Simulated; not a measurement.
# ZnS (wurtzite type) under epitaxial strain on (0001)

In-plane vectors held, the normal and the atoms relaxed at PBE; strains carry about 0.1 % of mesh error. Materials are held in the type named, stable or not.

Values marked by level come from PBE (plane waves to 420 eV, PAW); r2SCAN (plane waves to 500 eV, PAW); PBE with spin-orbit coupling (plane waves to 420 eV, PAW); HSE06 (plane waves to 420 eV, PAW); HSE06 with spin-orbit coupling (plane waves to 420 eV, PAW). Geometries and values that name no level are of the first. Values not marked SOC have no spin–orbit coupling; PBE gaps are too small against experiment. HSE06 ran on meshes of its own (6×6×3, 6×6×4); its edges and gaps are taken over the mesh and over extra points off it, mostly where PBE has its edges.

```tsv
in-plane lattice of	strain a1 (%)	strain a2 (%)	strain along the normal (%)	PBE gap (eV)	HSE06 gap (eV)	HSE06+SOC gap (eV)
CdO	-4.55	-4.55	+2.76	2.00	3.21	3.18
ZnS -3 %	-3.00	-3.00	+1.79	2.07	3.29	3.26
ZnS +1 %	+1.00	+1.00	-0.53	2.05	3.26	3.23
CdS -2 %	+6.96	+6.96	-3.65	1.54	2.69	2.68
CdS -1 %	+8.05	+8.05	-4.19	1.47	2.61	2.60
CdS	+9.14	+9.14	-4.74	1.41	2.53	2.52
CdS +2 %	+11.32	+11.32	-5.84	1.31	2.40	2.39
CdS +3 %	+12.41	+12.41	-6.42	1.27	2.35	2.34
```
